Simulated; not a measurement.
We look at the energy of configuration A over configuration B. The value is E(A) − E(B).

Cell A: a slab of Si (diamond, Fd-3m) cut along (100), 58 atoms, rectangular cell of 11.50 × 7.67 Å (88.2 Å²), symmetry P1 within 0.02 Å, 11.6 Å thick under 15 Å of vacuum, in-plane vectors held at the crystal's; planes from bottom to top: H6 | Si6H6 | Si6 × 5 | BH6Cl2 | Cl, its two faces unlike (dipole correction applied); added, foreign or displaced atoms, above the top plane and below the bottom plane and within the planes: two times SiH bound through Si to 3 Si at 2.35–2.41 Å; SiH bound through Si to 3 Si at 2.35–2.40 Å; 11 times H bound to 1 Si at 1.50 Å; three times H bound to 1 Si at 1.51 Å; BCl2 bound through B to 1 Si at 2.01 Å; HCl with no bond to the solid; spin state with PBE: run without spin, k-point mesh 2×3×1.
```
CELL_PARAMETERS angstrom
     11.50062     0.00000     0.00000
      0.00000     7.66708     0.00000
      0.00000     0.00000    26.28743
ATOMIC_POSITIONS crystal
  Si 0.00043 0.97512 0.33524
  Si 0.33467 0.97543 0.33535
  Si 0.66752 0.97520 0.33540
  Si 0.00108 0.48382 0.33629
  Si 0.33496 0.48409 0.33646
  Si 0.66780 0.48398 0.33650
  Si 0.16743 0.02224 0.38391
  Si 0.50115 0.02236 0.38447
  Si 0.83405 0.02194 0.38440
  Si 0.16790 0.53560 0.38450
  Si 0.50139 0.53535 0.38500
  Si 0.83455 0.53526 0.38476
  Si 0.16755 0.27772 0.43188
  Si 0.50118 0.27776 0.43256
  Si 0.83444 0.27773 0.43233
  Si 0.16757 0.77912 0.43938
  Si 0.50124 0.77893 0.43985
  Si 0.83445 0.77839 0.43977
  Si 0.00135 0.27119 0.48218
  Si 0.33381 0.27077 0.48215
  Si 0.66797 0.27063 0.48264
  Si 0.00132 0.77249 0.49256
  Si 0.33406 0.77277 0.49238
  Si 0.66785 0.77219 0.49288
  Si 0.00168 0.03624 0.53926
  Si 0.33412 0.03571 0.53943
  Si 0.66970 0.03551 0.53982
  Si 0.00083 0.50762 0.53880
  Si 0.33308 0.50803 0.53833
  Si 0.66845 0.50738 0.53926
  Si 0.16795 0.11589 0.58590
  Si 0.50178 0.11744 0.58467
  Si 0.83611 0.11624 0.58622
  Si 0.16733 0.42972 0.58548
  Si 0.49916 0.43064 0.58499
  Si 0.83500 0.42994 0.58602
  H  0.16785 0.04535 0.63919
  H  0.49985 0.05263 0.63883
  H  0.83711 0.04532 0.63933
  H  0.16695 0.50073 0.63867
  H  0.83629 0.50254 0.63901
  H  0.99965 0.05451 0.28326
  H  0.00020 0.78188 0.32613
  H  0.33543 0.05508 0.28341
  H  0.33499 0.78225 0.32613
  H  0.66757 0.05516 0.28350
  H  0.66732 0.78208 0.32612
  H  0.00061 0.54350 0.28210
  H  0.00098 0.28759 0.33347
  H  0.33574 0.54363 0.28226
  H  0.33509 0.28785 0.33368
  H  0.66749 0.54365 0.28231
  H  0.66780 0.28777 0.33369
  B  0.49991 0.52285 0.65639
  Cl 0.59171 0.43240 0.70240
  Cl 0.40704 0.69553 0.67310
  H  0.60368 0.99923 0.68805
  Cl 0.67467 0.93663 0.72184
```

Cell B: a slab of Si (diamond, Fd-3m) cut along (100), 58 atoms, rectangular cell of 11.50 × 7.67 Å (88.2 Å²), symmetry P1 within 0.02 Å, 12.1 Å thick under 16 Å of vacuum, in-plane vectors held at the crystal's; planes from bottom to top: H6 | Si6H6 | Si6 × 5 | H6 | Cl | BCl | Cl; added, foreign or displaced atoms, above the top plane and below the bottom plane and within the planes: two times SiH bound through Si to 3 Si at 2.35–2.40 Å; SiH bound through Si to 3 Si at 2.35–2.41 Å; 12 times H bound to 1 Si at 1.50 Å; three times H bound to 1 Si at 1.51 Å; BCl3 with no bond to the solid, its shortest Cl···Si distance 4.12 Å, with surface H atoms nearer; spin state with PBE: run without spin, k-point mesh 2×3×1.
```
CELL_PARAMETERS angstrom
     11.50062     0.00000     0.00000
      0.00000     7.66708     0.00000
      0.00000     0.00000    27.73507
ATOMIC_POSITIONS crystal
  Si 0.00196 0.97306 0.31899
  Si 0.33464 0.97291 0.31923
  Si 0.66748 0.97292 0.31910
  Si 0.00182 0.48175 0.32015
  Si 0.33467 0.48179 0.32013
  Si 0.66772 0.48165 0.32012
  Si 0.16819 0.02010 0.36567
  Si 0.50106 0.02008 0.36567
  Si 0.83481 0.01973 0.36507
  Si 0.16831 0.53303 0.36612
  Si 0.50116 0.53294 0.36606
  Si 0.83475 0.53315 0.36569
  Si 0.16835 0.27556 0.41122
  Si 0.50097 0.27556 0.41120
  Si 0.83483 0.27513 0.41057
  Si 0.16821 0.77658 0.41813
  Si 0.50110 0.77643 0.41810
  Si 0.83483 0.77667 0.41767
  Si 0.00104 0.26828 0.45826
  Si 0.33466 0.26909 0.45898
  Si 0.66842 0.26810 0.45812
  Si 0.00115 0.77002 0.46803
  Si 0.33465 0.77044 0.46850
  Si 0.66832 0.77042 0.46789
  Si 0.00120 0.03334 0.51247
  Si 0.33482 0.03360 0.51309
  Si 0.66826 0.03352 0.51243
  Si 0.00100 0.50501 0.51177
  Si 0.33423 0.50619 0.51265
  Si 0.66887 0.50530 0.51145
  Si 0.16752 0.11363 0.55652
  Si 0.50207 0.11346 0.55662
  Si 0.83470 0.11332 0.55643
  Si 0.16690 0.42714 0.55627
  Si 0.50250 0.42679 0.55536
  Si 0.83465 0.42716 0.55609
  H  0.16623 0.04499 0.60726
  H  0.50342 0.04616 0.60743
  H  0.83455 0.04311 0.60699
  H  0.16384 0.49723 0.60667
  H  0.50671 0.49872 0.60566
  H  0.83418 0.49908 0.60647
  H  0.00269 0.05288 0.26978
  H  0.00244 0.77990 0.31025
  H  0.33459 0.05215 0.26995
  H  0.33461 0.77967 0.31068
  H  0.66681 0.05220 0.26983
  H  0.66703 0.77967 0.31051
  H  0.00252 0.54128 0.26877
  H  0.00187 0.28554 0.31748
  H  0.33463 0.54221 0.26883
  H  0.33464 0.28562 0.31721
  H  0.66711 0.54139 0.26876
  H  0.66771 0.28542 0.31740
  B  0.40561 0.59947 0.68157
  Cl 0.54340 0.64197 0.70533
  Cl 0.34298 0.39285 0.68821
  Cl 0.32830 0.76676 0.65301
```

All numbers come from an electronic-structure code, plane waves with PAW, the program's default PAW set, cutoff 420 eV, 500 eV for r2SCAN. The structures are at rest with PBE+D3(BJ), within the held lattices; other levels are single points on them. HSE06 runs on coarser k-point meshes, mended by the PBE difference between the two meshes. Neutral cells; Fermi-Dirac smearing of at most 0.05 eV in the solids, energies taken to zero width. The lattices are those relaxed with PBE+D3(BJ), so at other levels the solids can be strained, which adds to the spread. Larger cells are relaxed from a start prepared with the learned potential CHGNet, on a coarser mesh till forces fall under 0.03 eV/Å, which some starts already meet. A dispersion term (D3(BJ), or D4 for r2SCAN) was computed beside these levels and is taken off wherever the name lacks it. Static lattices, no vibrational contributions. Cells are local rest points, mostly with their start's symmetry. Values are for these cell sizes.

### Question
Estimate the value that PBE returns for this input.

### Answer
0.69 eV for A less B, so B lies lower.

### Question
What do the other levels give, and how wide is the spread?

### Answer
```
Level       value (eV)  less PBE
----------  ----------  --------
PBE+D3(BJ)        0.58     -0.11
r2SCAN            0.74      0.05
r2SCAN+D4         0.69      0.00
HSE06             0.74      0.05
```

The levels shown span 0.16 eV, from PBE+D3(BJ) (0.58) to r2SCAN (0.74).
